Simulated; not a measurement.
Hf2InC, element substitutions

Start from Hf₂InC (space group P6_3/mmc, No. 194; a cell from a computed database, its experimental status unchecked).

```yaml
crystal:
  lattice:
    - [3.28943, 0.00000, 0.00000]
    - [-1.64472, 2.84873, 0.00000]
    - [0.00000, 0.00000, 14.70342]
  atoms:
    - { symbol: Hf, position: [0.66667, 0.33333, 0.58243] }
    - { symbol: Hf, position: [0.33333, 0.66667, 0.41757] }
    - { symbol: Hf, position: [0.33333, 0.66667, 0.08243] }
    - { symbol: Hf, position: [0.66667, 0.33333, 0.91757] }
    - { symbol: In, position: [0.66667, 0.33333, 0.25000] }
    - { symbol: In, position: [0.33333, 0.66667, 0.75000] }
    - { symbol: C, position: [0.00000, 0.00000, 0.50000] }
    - { symbol: C, position: [0.00000, 0.00000, 0.00000] }
```

Each row replaces one element on all its sites; cell and atoms are relaxed.

All numbers come from PBEsol (plane waves to 420 eV, PAW, no SOC).

```json
[
 {"case": "base", "c/a ratio": "4.470", "shortest interatomic distance": "2.253 Å"},
 {"case": "C → Si", "c/a ratio": "4.195", "shortest interatomic distance": "2.574 Å"},
 {"case": "Hf → Ti", "c/a ratio": "4.515", "shortest interatomic distance": "2.106 Å"},
 {"case": "C → Pb", "c/a ratio": "6.303", "shortest interatomic distance": "3.098 Å"}
]
```

Whether these cells are dynamically stable was not tested. As relaxed here, Hf2InSi and Hf2InPb are hypothetical phases, not in the database extracts checked. For Ti2InC in this form, whether it has been made was not checked. The final runs are not spin-polarised. Hf2InPb changed shape or symmetry markedly on relaxing and may have left the parent's structure type.

The program is a quantum-chemistry and plane-wave code.
